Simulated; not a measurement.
## Zinc-blende KCl (model structure): properties by level of theory

| level (code) | lattice constant a (Å) | formation enthalpy (eV/atom) |
|---|---|---|
| PBEsol | 6.953 | -1.887 |
| PBE-D3(BJ) | (withheld) | (withheld) |
| PBE-D4 | (withheld) | -1.959 |
| rVV10 | 6.955 | -2.000 |

In the relaxed PBE-D4 cell an interatomic distance lies near a switch of the dispersion term, which can shift that level's lattice constant.

Some entries are withheld; supply them.


- PBE-D3(BJ), lattice constant a (Å): 6.965
- PBE-D3(BJ), formation enthalpy (eV/atom): -1.971
- PBE-D4, lattice constant a (Å): 6.990

The program's density-functional and Hartree–Fock values are scalar-relativistic unless marked +SOC, with PAW data made under PBE.

Static lattice: no zero-point or thermal effects.

A model structure was made by putting elements into a prototype or built by hand; it is no filed structure, need not be a known phase, and can be a saddle point held by its symmetry.
